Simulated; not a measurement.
**Short convergence ladders for a (001) slab of Ru (cut from a parent of space group no. 194; 4 atoms in the cell)**

```xyz
4
Lattice="2.7019 0.0000 0.0000 -1.3509 2.3399 0.0000 0.0000 0.0000 20.4007" Properties=species:S:1:pos:R:3 pbc="T T T"
Ru     1.3509     0.7800     7.0000
Ru     0.0000     1.5599     9.1336
Ru     1.3509     0.7800    11.2672
Ru     0.0000     1.5599    13.4007
```

Base method: PBE, PAW files (plane waves).

Base settings: basis.ecutwfc = 30.9 Ry; kpoints.mp_grid.grid = 13 13 1; hamiltonian.xc = pbe; hamiltonian.pseudopotentials = {kind: paw} (the program's default PAW files); scf.occupations.method = fermi_dirac; scf.occupations.width = 0.0073 Ry.

The count of work is k-points × plane waves × bands × iterations; it is no time. Core times come from one kind of shared machine, to one figure; runs under 30 s give none.

**The vacuum**

The mesh stays at the base's, so the ladder's end is converged at best in this setting alone.

Only quantities that move along the ladder and can be compared are tabulated.

| vacuum between outermost atoms (Å) | free energy less the last step's (meV/atom) | largest difference of a force vector from the last step's (eV/Å) | count of work / last |
|---|---|---|---|
| 3.0 | -325.39 | 1.544 | 0.24 |
| 4.0 | -68.69 | 0.378 | 0.25 |
| 5.0 | -5.29 | 0.041 | 0.29 |
| 6.0 | 1.30 | 0.002 | 0.34 |
| 7.0 | 0.87 | 0.003 | 0.37 |
| 8.0 | 0.38 | 0.001 | 0.40 |
| 10.0 | 0.03 | 0.000 | 0.45 |
| 12.0 | 0.02 | 0.000 | 0.50 |
| 14.0 | 0.01 | 0.000 | 0.56 |
| 17.0 | 0.01 | 0.000 | 0.65 |
| 20.0 | 0.01 | 0.000 | 0.73 |
| 25.0 | 0.01 | 0.001 | 0.86 |
| 30.0 | 0.00 | 0.000 | 1.0 |

Smallest vacuum between outermost atoms (Å) that holds the free energy within 2 meV/atom of the last step, with all finer ones: 6.0, at 0.34 of the last step's count of work; the step before is off by 5.3 meV/atom.

Smallest vacuum between outermost atoms (Å) that holds the forces within 0.02 eV/Å of the last step, with all finer ones: 6.0, at 0.34 of the last step's count of work; the step before is off by 0.041 eV/Å.

**The plane-wave cutoff**

The mesh stays at the base's, so the ladder's end is converged at best in this setting alone.

Only quantities that move along the ladder and can be compared are tabulated.

```tsv
basis.ecutwfc	free energy less the last step's (meV/atom)	largest difference of a force vector from the last step's (eV/Å)	count of work / last
15.4 Ry	4875.60	0.167	0.13
18.4 Ry	1101.09	0.626	0.15
21.7 Ry	177.73	0.120	0.19
26.1 Ry	16.76	0.014	0.27
30.9 Ry	2.90	0.003	0.36
37.1 Ry	0.52	0.001	0.46
46.3 Ry	0.15	0.000	0.66
61.7 Ry	0.00	0.000	1.0
```

Coarsest basis.ecutwfc that holds the forces within 0.02 eV/Å of the last step, with all finer ones: 26.1 Ry, at 0.27 of the last step's count of work; the step before is off by 0.12 eV/Å.

Coarsest basis.ecutwfc that holds the free energy within 1 meV/atom of the last step, with all finer ones: 37.1 Ry; the step before is off by 2.9 meV/atom.

**The depth of the slab**

On a (001) slab of Ru (cut from a parent of space group no. 194; 2 atoms in the cell), and deeper slabs.

Surface energy = (E_slab − N e_bulk)/2A, with e_bulk from the bulk crystal on its finest mesh (600 k-points); errors per atom of slab and bulk, whose meshes differ, grow with N. The bulk cell stands at 6.8 GPa at this level, so the slab is strained in the plane.

The mesh stays at the base's, so the ladder's end is converged at best in this setting alone.

Only quantities that move along the ladder and can be compared are tabulated.

```tsv
atoms	unrelaxed surface energy (J/m²)	count of work / last	core time / last (rough)
2	2.621	0.047	–
4	2.619	0.13	–
6	2.620	0.23	–
8	2.630	0.36	–
10	2.636	0.56	0.5
12	2.636	0.77	0.6
14	2.645	1.0	1
```

State of the unrelaxed surface energy at the end of the ladder: still drifting one way, by 0.009 J/m² over the last two steps, so the last step is no safe reference.

On the base run: the starting cell has typed, rounded lattice constants, without a prior relaxation at this level. The slab is cut from that crystal, and its faces are unrelaxed. Its lattice was rescaled by up to half a per cent. Spin polarisation is off.

Keys are those of the program.
